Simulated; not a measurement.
We consider cubic perovskite BaMoO3, described by BLYP (PAW).

Numerical settings: plane-wave cutoff 520 eV, 14×14×14 k mesh, Fermi–Dirac smearing 0.05 eV, no spin polarisation, scalar-relativistic PAW data made under PBE.

Energies at three volumes about the minimum:

```
V (Å³/atom)  E − E_lowest (meV/atom)
-----------  -----------------------
13.634                          2.92
13.912                          0.00
14.191                          2.71
```

Question: Fit a parabola by hand: where is the minimum, what lattice constant follows, and what is the bulk modulus?

Answer: Slopes: (0.00 − 2.92)/(13.912 − 13.634) = -10.504 and (2.71 − 0.00)/(14.191 − 13.912) = 9.713 meV/Å³. Curvature E″ = 2 × (9.713 − (-10.504))/(14.191 − 13.634) = 72.592 meV/Å⁶. From the middle of the first interval, the slope vanishes at V0 = 13.7730 − (-10.504)/72.592 = 13.918 Å³/atom. B = V0 E″ = 13.918 × 72.592 meV/Å³ × 0.1602 GPa per meV/Å³ = 162 GPa. With 5 atoms in the cube, a = (5 × 13.918)^(1/3) = 4.113 Å. The full Birch–Murnaghan fit to all volumes gives V0 = 13.912 Å³/atom and B0 = 162 GPa.

Note: the run has no spin polarisation, so it can have missed a magnetic state; the relaxation could not lower the start's symmetry, so the cell can be a saddle point above a distorted one.
